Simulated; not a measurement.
A periodic model of amorphous Hf20O41 on silicon (110): the first 56 atoms (Si56) started as the crystal, and the film has two interfaces. The film was packed at random, melted and quenched on the CHGNet potential while the crystal's atoms were held, annealed with the faces free, and all was then relaxed with DFT. O atoms were pushed apart under 1.9 Å during the dynamics, to hinder bonds among them. The hot cell started wider than the set density and was brought back towards it in steps. It is the lowest in DFT energy of 8 quenches. It is a model cell: composition and starting density were chosen by hand. No dispersion term was used. The lateral cell is the crystal's; c was relaxed. The relaxation (PBE, scalar-relativistic without spin-orbit coupling (plane waves to 420 eV, PAW)) ran on a 1×2×1 Γ-centred mesh; on a 2×3×1 Γ-centred mesh force components of up to 0.05 eV/Å and stress components of up to 2.3 GPa stay. A PBE run seeded with moments lost them. It is one small, fast-quenched sample.

```
CELL_PARAMETERS angstrom
     10.94000     0.00000     0.00000
      0.00000     7.73575     0.00000
      0.00000     0.00000    23.80306
ATOMIC_POSITIONS crystal
  Si 0.33728 0.99481 0.01740
  Si 0.96673 0.27656 0.01625
  Si 0.36884 0.49954 0.02145
  Si 0.96778 0.77778 0.00120
  Si 0.83796 0.01637 0.01626
  Si 0.47790 0.23217 0.02177
  Si 0.83957 0.51661 0.00299
  Si 0.48560 0.75930 0.01221
  Si 0.20909 0.00524 0.09596
  Si 0.09138 0.26053 0.09653
  Si 0.21395 0.51135 0.09248
  Si 0.08255 0.75856 0.08739
  Si 0.72391 0.01466 0.09874
  Si 0.60231 0.26164 0.10016
  Si 0.72467 0.51376 0.08872
  Si 0.59971 0.76515 0.09598
  Si 0.34157 0.01261 0.17454
  Si 0.96362 0.26521 0.17683
  Si 0.33911 0.51809 0.17478
  Si 0.96710 0.75901 0.17292
  Si 0.84526 0.01018 0.17852
  Si 0.46312 0.26730 0.17596
  Si 0.83867 0.51466 0.17375
  Si 0.46764 0.76404 0.17518
  Si 0.21137 0.01584 0.25448
  Si 0.08842 0.26768 0.25750
  Si 0.21276 0.51758 0.25671
  Si 0.08715 0.76528 0.25566
  Si 0.71410 0.01660 0.25723
  Si 0.58990 0.26871 0.25648
  Si 0.71579 0.51788 0.25625
  Si 0.58926 0.76616 0.25744
  Si 0.33634 0.02042 0.33465
  Si 0.96432 0.26840 0.33966
  Si 0.33465 0.51995 0.33872
  Si 0.96212 0.77179 0.33818
  Si 0.83622 0.02073 0.33848
  Si 0.45846 0.26996 0.33541
  Si 0.83907 0.51837 0.33884
  Si 0.45945 0.76934 0.33757
  Si 0.21889 0.03010 0.41747
  Si 0.08370 0.27318 0.42334
  Si 0.20901 0.52560 0.42163
  Si 0.09150 0.78295 0.41912
  Si 0.70824 0.01936 0.41803
  Si 0.57895 0.26629 0.41653
  Si 0.70057 0.51640 0.41650
  Si 0.58084 0.77012 0.41916
  Si 0.35133 0.01572 0.49695
  Si 0.95912 0.27019 0.50725
  Si 0.33409 0.53627 0.50348
  Si 0.94630 0.78131 0.49282
  Si 0.81002 0.02664 0.50442
  Si 0.45947 0.28306 0.50043
  Si 0.83485 0.52540 0.49262
  Si 0.48174 0.76901 0.50865
  Hf 0.66154 0.19443 0.61015
  Hf 0.93088 0.12447 0.65488
  Hf 0.81373 0.46202 0.82662
  Hf 0.17421 0.79418 0.59612
  Hf 0.48937 0.39927 0.89891
  Hf 0.85459 0.96969 0.80642
  Hf 0.44109 0.46290 0.67494
  Hf 0.74543 0.15604 0.92232
  Hf 0.92290 0.55745 0.62202
  Hf 0.35554 0.60858 0.79496
  Hf 0.31632 0.14309 0.80832
  Hf 0.08605 0.93992 0.89806
  Hf 0.17185 0.25764 0.58753
  Hf 0.66942 0.69271 0.73130
  Hf 0.66945 0.78351 0.59639
  Hf 0.34599 0.76445 0.91844
  Hf 0.13475 0.41062 0.89636
  Hf 0.39737 0.03579 0.67520
  Hf 0.61999 0.17748 0.77920
  Hf 0.11093 0.85427 0.73593
  O  0.82096 0.23046 0.78729
  O  0.03458 0.87477 0.81708
  O  0.48798 0.21665 0.84077
  O  0.33016 0.48560 0.94956
  O  0.55676 0.30691 0.55447
  O  0.08908 0.03649 0.62231
  O  0.54742 0.97773 0.62376
  O  0.57699 0.61984 0.64471
  O  0.98198 0.45567 0.85611
  O  0.36785 0.38329 0.74653
  O  0.07050 0.28582 0.96271
  O  0.32731 0.89679 0.84321
  O  0.00762 0.72246 0.55814
  O  0.55878 0.26651 0.67939
  O  0.90698 0.04304 0.89097
  O  0.23966 0.53641 0.56429
  O  0.04743 0.35579 0.64071
  O  0.16961 0.68818 0.90158
  O  0.69513 0.95471 0.74591
  O  0.80417 0.70647 0.79625
  O  0.32832 0.26231 0.63670
  O  0.23137 0.04903 0.73546
  O  0.06343 0.71206 0.66203
  O  0.94974 0.00270 0.72697
  O  0.68863 0.03609 0.85257
  O  0.79949 0.67723 0.66884
  O  0.78840 0.99024 0.62539
  O  0.19467 0.65369 0.76563
  O  0.47750 0.67724 0.73528
  O  0.68455 0.39438 0.88255
  O  0.25732 0.97758 0.95452
  O  0.30731 0.81818 0.65283
  O  0.15948 0.15926 0.86097
  O  0.81291 0.32739 0.63886
  O  0.47385 0.63798 0.86580
  O  0.77920 0.58994 0.55865
  O  0.56223 0.23012 0.95993
  O  0.30422 0.40214 0.84886
  O  0.46207 0.04948 0.75201
  O  0.24284 0.01545 0.55036
  O  0.65903 0.45097 0.76666
```

Bonds are counted up to Si-Si 2.60 Å, Si-Hf 2.89 Å, Si-O 2.12 Å, Hf-Hf 3.34 Å, Hf-O 2.72 Å, O-O 1.58 Å. Two cations that share two anions don't count as bonded, nor two that share one unless they lie closer than Si-Si 2.38 Å, Si-Hf 2.81 Å, Hf-Hf 3.25 Å. Bonds from atoms of the crystal to atoms of the film: 9 Si-O, 2 Si-Hf.

At PBE the highest filled and lowest empty level of the cell lie 0.37 eV apart on a 2×3×1 Γ-centred mesh and 0.45 eV at the zone centre alone. Single points at the zone centre follow on the same geometry (r2SCAN at 500 eV). Shares are charges in the atoms' smoothed Voronoi cells, summed over 1 Å slices within the crystal's planes.

Question: What gap do r2SCAN give at the zone centre, and where do the two edge levels lie?

Answer: 
```
functional  gap at the zone centre (eV)  share of the highest filled level in the crystal's slices  share of the lowest empty level there
----------  ---------------------------  ---------------------------------------------------------  -------------------------------------
PBE                                0.45                                                       0.85                                   0.55
r2SCAN                             0.55                                                       0.85                                   0.55
```
At r2SCAN the highest filled level lies in the crystal and the lowest empty one across crystal and interface.
